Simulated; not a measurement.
## silicon: the defect Cl interstitial

Computed with PBE, PAW (plane waves to 420 eV). The supercell holds 64 host sites (2×2×2 repeats of the unit cell), with a 2×2×2 shifted k-point sampling for the final energies. Site at the start: void with 4Si nearest. Finite-size correction: monopole term and site-potential alignment. Dielectric constants: PBE linear response of the host. Host gap at this level: 0.61 eV. These values are not converged in cell size to better than tenths of an eV. The semilocal functional narrows the gap, so deep levels can fall outside it. Spin–orbit coupling is left out. Each state is the lowest found from its start.

Formation energies E_f are given with the Fermi level at the valence-band maximum. Chemical conditions: impurity bounded by its compound with the host (Δμ(Cl) = -1.63 eV, bounded by SiCl4 (P2_1/c); only phases computed here count, gases as isolated molecules at 0 K). Reference phases: Cl: Cl2 molecule in a box.

The name describes the start; the neighbours show where the added atom ended.

```csv
charge,moment (μB),point group,largest move off a lattice site (Å),neighbours of the added atom at the end (Å),image correction with alignment (eV),"E_f, impurity bounded by its compound with the host (eV)"
+1,not spin-polarised,near C2,0.78,"Si 2.16, Si 2.16, Si 2.81, Si 2.82",0.28,3.31
0†,fractional,–,0.11,"Si 2.45, Si 2.46, Si 2.49, Si 2.50",0.00,5.19
−1,not spin-polarised,Td,0.09,"Si 2.46, Si 2.46, Si 2.46, Si 2.46",-0.05,5.16
```

† Not settled in this cell, so no level is given: charge 0: fractional moment, a level filled in part, carriers not clearly localised.

Point groups are those of the whole cell at tolerances of 0.03 and 0.1 Å ("near" where only the looser one holds); none is given for unsettled states.

Charges 0 and −1 stayed in the void where they started, while +1 moved in between two Si atoms. Both lie higher than the +1 state with the missing electrons put at the conduction-band edge, so they are probably metastable, and their formation energies shouldn't be taken as the lowest for these charges.

Flagged in the runs: a strain field that reaches the edge of the cell.
